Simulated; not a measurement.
Starting structure for a constructed model of the (111) surface of fcc Cu, a pseudomorphic layer of V in the other hollow (bottom of the slab: a bare face, its two planes held).

```
CELL_PARAMETERS angstrom
      2.56680     0.00000     0.00000
     -1.28340     2.22291     0.00000
      0.00000     0.00000    29.50000
ATOMIC_POSITIONS crystal
  Cu 0.33333 0.66667 0.27877
  Cu 0.66667 0.33333 0.34981
  Cu 0.00000 0.00000 0.42085
  Cu 0.33333 0.66667 0.49190
  Cu 0.66667 0.33333 0.56294
  Cu 0.00000 0.00000 0.63398
  V  0.66667 0.33333 0.72123
```

Computed with PBE (plane waves to 420 eV, PAW).

Set-up: 7 atoms, 13.1 Å thick at the start with caps and adatoms (thin: gaps and levels are the slab's own); mesh 17x17x1; 0.1 eV smearing; dipole correction on; 2 atoms held, the rest relaxed; held to the start's symmetry, so lower structures may exist; spin-polarised, no spin-orbit, no U. Held atoms (counted from 1): 1, 2.

Task: Which atoms move most when this structure relaxes, how far, and what energy is gained?

Result: the energy falls by 0.18 eV. In PBE it is, or lies within 0.01 eV a 1x1 cell of, the lowest of the 2 structures of its composition computed so far; subsurface sites and larger cells were not tried. Moves over a fifth of the largest (Å, atoms counted from 1):

```tsv
atom	Δx	Δy	Δz
V7	0.00	0.00	-0.34
```

Path of the relaxation:

```csv
step,E − E_final (eV),largest force component (eV/Å)
1,0.183,0.811
2,0.017,0.322
3,0.001,0.084
4,0.000,0.007
5,0.000,0.007
```
